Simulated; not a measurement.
The parent structure is Ge (space group P6_3/mmc, No. 194; a cell from a computed database, its experimental status unchecked).

```
CELL_PARAMETERS angstrom
      4.06067     0.00000     0.00000
     -2.03033     3.51664     0.00000
      0.00000     0.00000     6.69073
ATOMIC_POSITIONS crystal
  Ge 0.66667 0.33333 0.06274
  Ge 0.33333 0.66667 0.93726
  Ge 0.33333 0.66667 0.56274
  Ge 0.66667 0.33333 0.43726
```

Cartesian axes are those of the cell as printed.

All numbers come from PBE (PAW; 420 eV plane waves; without spin-orbit coupling), earlier PAW set.

One thing is altered: every lattice vector is stretched by 1.13 %, atoms relaxed at fixed cell.

Q: Predict the stress tensor and what it implies for the stiffness.

A: Stress of the strained cell less that of the base (GPa, compression positive):
```
   -1.8     0.0     0.0
    0.0    -1.8     0.0
    0.0     0.0    -1.9
```

Then B = −ΔP/(ΔV/V₀) with ΔV/V₀ = 0.0343 gives secant stiffness values (nonlinear terms included at this strain): B (at held cell shape, above the free-shape value) ≈ 54 GPa.

As a check, the harmonic strain energy −½ V₀ Δσ:ε is 4.7 meV/atom; the computed energy rise is 4.9 meV/atom.

The mesh was chosen for an insulator and is coarse for the gapless case. Whether these cells are dynamically stable was not tested. This is not the structure that Ge has at room temperature and ambient pressure.
